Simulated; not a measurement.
Worked calculations on one periodic cell of amorphous Se65: Se65, 65 atoms, volume 1962.5 Å³, made by an ab initio MD melt-quench and relaxed with DFT. It is a model cell: composition and starting density were chosen by hand, and all elements were melted together. Computed with PBE-D3(BJ), scalar-relativistic without spin-orbit coupling, PAW (unnamed code default set, large-core Se) (plane waves to 420 eV). Sampling: a 2×2×2 Γ-centred mesh; Fermi-Dirac width 0.05 eV; no spin polarisation. Its volume was relaxed, its shape was held as a cube, and it stands at a mean pressure of 0.0 GPa with stress components up to 0.2 GPa; the relaxation ran on one k-point at (1/4, 1/4, 1/4). Its density went from a set 4.21 to 4.34 g/cm³. The cell is small and was quenched far faster than a real film, so it is one sample of the glass.

Total energies at the same level (extrapolated to zero smearing): the glass cell -167597.194 eV at 0.0 GPa; trigonal Se, relaxed, -7735.6216 eV for 3 atoms.

### Question
How much energy would crystallisation to that phase release at 0 K?

### Answer
Per atom: -167597.194/65 − (-7735.6216/3) = -2578.4184 − (-2578.5405) = +0.1221 eV. A formula unit has 1 atom, so this is 1 × 0.1221 = 0.122 eV, or 12 kJ/mol (1 eV = 96.485 kJ/mol). Read it as an upper bound for a slowly cooled glass; no measured value is set beside it.

Neighbours within Se-Se 2.64 Å count as bonded. Counted neighbours: Se: 65 with 2.

### Question
Set the mean coordination against the 8 − N rule, and count mechanical constraints (r/2 for stretching, 2r − 3 for bending at each atom with r ≥ 2) against the 3 degrees of freedom.

### Answer
The rule gives (65 × 2)/65 = 2.00; the cell has 130/65 = 2.00. Summing the constraints over the counted atoms gives 130.0/65 = 2.00 per atom, so by this count the network is floppy. The count takes every angle as intact, which overstates rigidity where angles are soft (at over-coordinated atoms).
